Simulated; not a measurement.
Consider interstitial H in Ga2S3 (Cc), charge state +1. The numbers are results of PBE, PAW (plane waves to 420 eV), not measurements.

80-site cell at the relaxed PBE lattice, the Γ point alone, smearing 0.01 eV, spin-restricted, no finite-size correction. Energies are static. The charge state is imposed; whether it is stable for some Fermi level was not computed. Sites that were not tried may lie lower.

Barriers: single points on a 2×2×2 k-point mesh shifted by half a step at the bands' geometries.

The step: H moves alone to another site; the atom moves 1.70 Å along (0.11, -0.15, 0.21) of the unit cell; the moving atom starts with neighbours S at 1.38 Å and ends with S at 1.38 Å.

Q: What is the computed migration barrier of this step (PBE, PAW)?

A: 0.60 eV forward and 0.060 eV backward. At the saddle the moving atom has neighbours S at 1.53, S at 1.86 Å. The saddle point's order was not checked.
